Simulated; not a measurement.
System: spinel HgCr2O4. Method: rVV10 (PAW).

Numerical settings: plane-wave cutoff 520 eV, 8×8×8 k mesh, Fermi–Dirac smearing 0.01 eV, spin-polarised with parallel moments, scalar-relativistic PAW data made under PBE.

Cell (relaxed at this level):

```
Cr2HgO4
1.0
    0.00000     4.39906     4.39906
    4.39906     0.00000     4.39906
    4.39906     4.39906     0.00000
Cr Hg O
4 2 8
Direct
  0.62500   0.12500   0.62500
  0.12500   0.62500   0.62500
  0.62500   0.62500   0.12500
  0.62500   0.62500   0.62500
  0.00000   0.00000   0.00000
  0.25000   0.25000   0.25000
  0.39654   0.81038   0.39654
  0.43962   0.85346   0.85346
  0.39654   0.39654   0.81038
  0.85346   0.43962   0.85346
  0.39654   0.39654   0.39654
  0.85346   0.85346   0.85346
  0.81038   0.39654   0.39654
  0.85346   0.85346   0.43962
```
Starting moments (μB, in the order of the record's atoms Cr Cr Cr Cr Hg Hg O O O O O O O O): 3.0 3.0 3.0 3.0 0.0 0.0 0.0 0.0 0.0 0.0 0.0 0.0 0.0 0.0.

**Question.** Estimate the bulk modulus and pressure derivative B′ of the bulk modulus that the calculation returns.

**Answer.** 
bulk modulus: 161 GPa
pressure derivative B′ of the bulk modulus: 4.6

Note: the magnetic order was assumed, not searched for or taken from measurement; the volume lies 5 % above that of the published cell; functionals without U or exact exchange can leave correlated insulators metallic, so the missing gap need not be real.

Spin–orbit coupling is not included; it can open a gap where bands touch, and shift volumes and moduli.

The computed numbers hold no vibrational or temperature effects.
